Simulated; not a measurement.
Band offsets of AlP less Si at a (110) junction, both in the zinc blende type on the lattice of Si strained by +3 %, plain interfaces, from a 7/7 superlattice relaxed at PBE. Every level ran on that geometry; hybrids on coarser meshes.

Methods: PBE (plane waves to 420 eV, PAW); HSE06 (plane waves to 420 eV, PAW). Geometries and values that name no level are of the first. Spin–orbit coupling is left out; PBE gaps are too small against experiment. Its k-point mesh 6×4×1, Fermi–Dirac width 0.01 eV. HSE06 ran on meshes of its own (5×4×5, 4×3×1); its edges and gaps are taken over the mesh and over extra points off it, mostly where PBE has its edges.

```
level                     valence offset (eV)  conduction offset (eV)  alignment
------------------------  -------------------  ----------------------  ---------
PBE                                     -0.95                   +0.13     type I
HSE06 edges, PBE line-up                    …                       …          …
HSE06                                       …                       …          –
```

Task: Complete the blanks.

Result: 
- HSE06 edges, PBE line-up, valence offset (eV): -1.08
- HSE06 edges, PBE line-up, conduction offset (eV): +0.13
- HSE06 edges, PBE line-up, alignment: type I
- HSE06, valence offset (eV): -1.07
- HSE06, conduction offset (eV): +0.14

Against the last row, PBE's valence offset differs by +0.12 eV and its conduction offset by -0.01 eV (PBE less that row).
